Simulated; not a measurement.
Data:

```
CELL_PARAMETERS angstrom
      3.98582     0.00000     0.00000
      0.00000     4.03423     0.00000
      0.00000     0.00000     4.99370
ATOMIC_POSITIONS crystal
  Pb 0.50000 0.00000 0.76063
  Pb 0.00000 0.50000 0.23937
  O  0.50000 0.50000 0.99730
  O  0.00000 0.00000 0.00270
```

No spin polarisation.

Method: PBE-D3(BJ) (PAW; 420 eV plane waves; scalar-relativistic without spin-orbit coupling). Settings: 8×8×7 k-points, 0.05 eV Fermi–Dirac smearing.

Problem. Estimate the stress (xx, yy, zz, yz, xz, xy; compression positive).

Solution. (0.81, 0.80, 0.20, 0.00, 0.00, 0.00) GPa.

Problem. What is the computed space group?

Solution. Pmmn (No. 59).

The cells carry an imposed strain or load. Stability against distortions was not tested. The cell was made from PbO (space group P4/nmm, No. 129; layered, stacked along the Cartesian z axis) by this change: uniaxial strain ε_xx = −1.20 %.
